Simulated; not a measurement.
Rock-salt ZnO (high-pressure phase), treated with LC-ωPBE (plane waves, PAW).

Settings: plane-wave cutoff 460 eV, 10×10×10 k mesh, Fermi–Dirac smearing 0.01 eV, scalar-relativistic PAW data made under PBE.

A third-order Birch–Murnaghan fit to the energies gives V0 = 9.566 Å³/atom, B0 = 209 GPa, B′ = 4.4.

```json
[
 {"V (Å³/atom)": "9.068", "P (GPa)": "[?]"},
 {"V (Å³/atom)": "9.306", "P (GPa)": "[?]"},
 {"V (Å³/atom)": "9.545", "P (GPa)": "0.47"},
 {"V (Å³/atom)": "9.741", "P (GPa)": "[?]"},
 {"V (Å³/atom)": "10.022", "P (GPa)": "[?]"}
]
```

Problem. Estimate the withheld pressures from this fit; the answers are the runs' own values.

Solution. 
- 9.068, P (GPa): 12.60
- 9.306, P (GPa): 6.13
- 9.741, P (GPa): -3.64
- 10.022, P (GPa): -8.81

The formula P = (3/2) B0 (x^(7/3) − x^(5/3)) [1 + (3/4)(B′ − 4)(x^(2/3) − 1)] with x = V0/V meets the computed pressures within 0.03 GPa when these rounded values are put in.

Note: the relaxation could not lower the start's symmetry, so the cell can be a saddle point above a distorted one.

The computed numbers hold no vibrational or temperature effects.

The program is a code for electronic structure.
